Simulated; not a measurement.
Consider the following.

```xyz
8
Lattice="4.5974 0.0000 0.0000 0.0000 4.6052 6.5142 0.0000 -4.6052 6.5142" Properties=species:S:1:pos:R:3 pbc="T T T"
Te     2.2987    -2.3956     4.9528
Te     0.0000     0.0000     1.5031
Te     0.0000     0.0000     8.1466
Te     2.2987     2.3956     4.9528
Cd     0.0000     2.2804     3.2574
Cd     2.2987     0.0000     6.4991
Zn     2.2987     0.0000     0.0021
Cd     0.0000    -2.2804     3.2574
```

No spin polarisation.

Calculations: PBE (PAW; 420 eV plane waves; no spin-orbit coupling). Settings: 7×5×5 k-points, 0.05 eV Fermi–Dirac smearing.

Q: Predict the band gap, valence-band top at Γ and gap character.

A: The band gap is 0.59 eV and the valence-band top at Γ (three highest levels, from the VBM) comes out as 0.00, -0.04, -0.04 eV. The gap character (in this cell's own zone, which can be folded) comes out as direct at Γ.

These are small ordered cells, not random alloys; other orderings at the same x differ. Spin-orbit coupling, missing from the scalar runs, can matter with Te. Whether these cells are dynamically stable was not tested. The cell was made from ZnTe by this change: x(Cd) = 0.75, 8 atoms, Amm2.
